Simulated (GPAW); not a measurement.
Worked example: self-consistent single point of SnS2 (P-3m1, 3 atoms in the cell) in GPAW.

Computed with PBE, GPAW PAW datasets PBE (gpaw-data 1.0.1) (plane waves; GPAW 25.7.0).

```
SnS2
1.0
    3.70958     0.00000     0.00000
   -1.85479     3.21259     0.00000
    0.00000     0.00000     6.28863
Sn S
1 2
Direct
  0.00000   0.00000   0.00000
  0.33333   0.66667   0.23465
  0.66667   0.33333   0.76535
```

Reference input (self-consistent single point, DFT PBE, plane waves, GPAW PAW datasets PBE (gpaw-data 1.0.1)): mode = pw; ecut = 600 eV; xc = PBE; kpts = 5 5 3; mesh shift (steps) = 0 0 0; occupations.name = fermi-dirac; occupations.width = 0 eV; nbands = -4; convergence.forces = 0.001 eV/Å; convergence.bands = -2; symmetry.symmorphic = false; symmetry.tolerance = 0.0005. This run's input differs from it in these lines:

```diff
@@ -19,2 +19,3 @@
             convergence={'forces': 0.001, 'bands': -2},
+            mixer={'beta': 0.05, 'nmaxold': 2},
             symmetry={'symmorphic': False, 'tolerance': 0.0005},
```

The program printed (abridged):

```
     iter     time        total  log10-change:
                         energy   eigst   dens  force
iter:   1 --:--:--   -13.817125   +0.50
iter:   2 --:--:--   -13.751547   -0.50  -1.12
iter:   3 --:--:--   -13.452817   -1.16  -1.16
iter:   4 --:--:--   -13.428440   -1.36  -1.37
iter:   5 --:--:--   -13.426306   -2.14  -1.56
iter:   6 --:--:--   -13.418647c  -2.23  -1.60
iter:   7 --:--:--   -13.418867c  -2.64  -1.84
iter:   8 --:--:--   -13.416482c  -3.18  -1.95
iter:   9 --:--:--   -13.412681c  -3.29  -1.98
iter:  10 --:--:--   -13.409318c  -3.79  -2.02
   [... 27 lines left out ...]
iter:  38 --:--:--   -13.397450c  -6.98  -3.36
   [... lines left out ...]
iter:  44 --:--:--   -13.397445c  -7.70c -3.79
iter:  45 --:--:--   -13.397444c  -7.77c -3.80
iter:  46 --:--:--   -13.397444c  -7.83c -3.80
iter:  47 --:--:--   -13.397443c  -7.88c -3.80
iter:  48 --:--:--   -13.397443c  -7.99c -3.82
iter:  49 --:--:--   -13.397443c  -8.03c -3.86
iter:  50 --:--:--   -13.397442c  -8.09c -3.90
iter:  51 --:--:--   -13.397442c  -8.14c -3.95
iter:  52 --:--:--   -13.397442c  -8.22c -4.00c
iter:  53 --:--:--   -13.397442c  -8.30c -4.07c -2.45
iter:  54 --:--:--   -13.397442c  -8.41c -4.14c -2.63
iter:  55 --:--:--   -13.397442c  -8.51c -4.21c -2.92
iter:  56 --:--:--   -13.397442c  -8.61c -4.28c -3.65c
Converged after 56 iterations.

Dipole moment: (0.000000, -0.000000, 0.000000) |e|*Ang

Energy contributions relative to reference atoms: (reference = -189725.933102)

Kinetic:        +17.768158
Potential:      -16.842233
External:        +0.000000
XC:             -14.452233
Entropy (-ST):   +0.000000
Local:           +0.128865
SIC:             +0.000000
--------------------------
Free energy:    -13.397442
Extrapolated:   -13.397442

Showing only first 2 kpts
 Kpt  Band  Eigenvalues  Occupancy
  0    11      3.26616    2.00000
  0    12      3.37625    2.00000
  0    13      5.33878    0.00000
  0    14      7.16379    0.00000

  1    11      3.31286    2.00000
  1    12      3.31286    2.00000
  1    13      6.05126    0.00000
  1    14      7.18090    0.00000

Fermi level: 4.24998

Gap: 1.637 eV
Transition (v -> c):
   [... lines left out ...]
Direct gap: 1.908 eV
Transition at: (s=0, k=7, n=12, [0.40, 0.00, -0.33])
Energy (eV): -13.397442

Forces in eV/Ang:
  0 Sn   -0.00000    0.00000    0.00000
  1 S     0.00000    0.00000   -0.08626
  2 S     0.00000   -0.00000    0.08626

Stress tensor:
     0.001248     0.000000     0.000000
     0.000000     0.001248    -0.000000
     0.000000    -0.000000    -0.000453
Stress (GPa, Voigt): [ 0.2     0.2    -0.0725 -0.      0.      0.    ]
```

The run converged in 56 iterations. GPAW prints stress with tension positive. Against the reference run the free energy is nearly the same (within 1 meV/atom), the pressure hardly changes (-0.12 to -0.11 GPa), the largest force goes from 0.077 to 0.086 eV/Å and the gap on the mesh stays at 1.637 eV. Mixing doesn't alter the self-consistent solution, so the difference in force is leftover convergence error: the criterion of 0.001 eV/Å tests only the change between the last cycles, which slow mixing keeps small. Forces need a tighter density threshold here.

The starting cell comes from a database of computed structures (which also holds hypothetical and non-ambient phases and stackings), without a prior relaxation at this level. Its lattice was rescaled by a random factor within 2.5 % of one.

Cost on one core of a shared machine: roughly 50 s.
